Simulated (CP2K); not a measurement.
Checking a run of CP2K on the (001) slab of KZnF3 (cut from a parent of space group no. 221; 10 atoms in the cell). The aim is a self-consistent single point with DFT PBEsol, GPW, DZVP-MOLOPT-SR-GTH basis, GTH-PBE potentials (GTH_POTENTIALS).

Cell that was meant: a = 4.0474 Å, b = 4.0474 Å, c = 18.0711 Å, α = 90.00°, β = 90.00°, γ = 90.00°.

Part of the input:

```
    POTENTIAL_FILE_NAME GTH_POTENTIALS
    &QS
      METHOD GPW
      EPS_DEFAULT 1E-6
    &END QS
    &MGRID
      CUTOFF 600
```

Output (repeated stretches shortened):

```
 GLOBAL| Method name                                                        CP2K
   [... lines left out ...]
                           84                84.000                        1.000

 Number of electrons:                                                         84
 Number of occupied orbitals:                                                 42
 Number of molecular orbitals:                                                56

 Number of orbital functions:                                                156
 Number of independent orbital functions:                                    156
 SCF WAVEFUNCTION OPTIMIZATION

  Step     Update method      Time    Convergence         Total energy    Change
     1 NoMix/Diag. 0.20E+00      -     1.82598534      -322.5494777742 -3.23E+02
     2 Broy./Diag. 0.20E+00      -     0.02776630      -314.1177047735  8.43E+00
     3 Broy./Diag. 0.20E+00      -     0.05580597      -318.6874195135 -4.57E+00
     4 Broy./Diag. 0.20E+00      -     0.01080463      -322.7618468752 -4.07E+00
     5 Broy./Diag. 0.20E+00      -     0.04831235      -321.9356364824  8.26E-01
     6 Broy./Diag. 0.20E+00      -     0.00251853      -322.5848821361 -6.49E-01
   [... 50 lines left out ...]
    57 Broy./Diag. 0.20E+00      -     0.00000010      -322.5703503143 -2.77E-07
    58 Broy./Diag. 0.20E+00      -     0.00000010      -322.5703497469  5.67E-07
    59 Broy./Diag. 0.20E+00      -     0.00000010      -322.5703491460  6.01E-07
    60 Broy./Diag. 0.20E+00      -     0.00000009      -322.5703489728  1.73E-07
  *** SCF run converged in    60 steps ***

  Overlap energy of the core charge distribution:               0.00000000117118
  Self energy of the core charge distribution:               -659.42357529843480
  Core Hamiltonian energy:                                    186.56163194003645
  Hartree energy:                                             204.33583420813252
  Exchange-correlation energy:                                -54.04423982372569
  Smearing free energy correction:                              0.00000000000000
  Fermi energy:                                                -0.02217612460437

  Total energy:                                              -322.57034897282028

                     Mulliken Population Analysis

   [... lines left out ...]
 STRESS|                        x                   y                   z
 STRESS|      x       -1.56579834584E+04   4.42783520617E+01   1.01517569926E+01
 STRESS|      y        4.42783520617E+01  -1.56610183826E+04   1.01516010748E+01
 STRESS|      z        1.01517569926E+01   1.01516010748E+01  -2.95285895722E+03
 STRESS| 1/3 Trace                                            -1.14239535994E+04
```

**Question.** Is anything amiss in this input, and did it matter?

**Answer.** The run is not sound. The fault is a loose overall precision setting. This key sets the screening of integrals and grid mapping; loose values add noise to the density and the energy. To fix it, restore the tighter precision. The run converged in 60 iterations without an error; against the sound input the free energy drops by 6.5 meV/atom, the largest force hardly changes (0.519 to 0.526 eV/Å) and the gap on the mesh moves little (2.796 to 2.792 eV). Other forces and the stress suffer more: the force on one K atom goes from 0.348 to 0.408 eV/Å, and the pressure averaged over the cell from -0.73 to -1.14 GPa.

The sound input it was made from differs as follows (other fixes are possible):
```diff
-      EPS_DEFAULT 1E-6
+      EPS_DEFAULT 1E-11
```

With that input, the run converged in 57 iterations: free energy E − TS -8777.5218 eV; top of the valence band (on the code's own zero) -1.94 eV; gap on the k-point mesh 2.80 eV; pressure averaged over the cell with its vacuum -0.73 GPa; largest force (vector length) 0.519 eV/Å (DFT PBEsol, GPW, DZVP-MOLOPT-SR-GTH basis, GTH-PBE potentials (GTH_POTENTIALS)).

On the sound input: the starting cell comes from a database of computed structures (which also holds hypothetical and non-ambient phases and stackings), without a prior relaxation at this level. The slab is cut from that crystal, and its faces are unrelaxed. Spin polarisation is off, though cut faces can carry moments; a gap of a slab can lie between surface states. The two faces of this cut differ, and no dipole correction was used. Values carry the incompleteness of an atom-centred basis. The potentials were made for another functional than the one used.
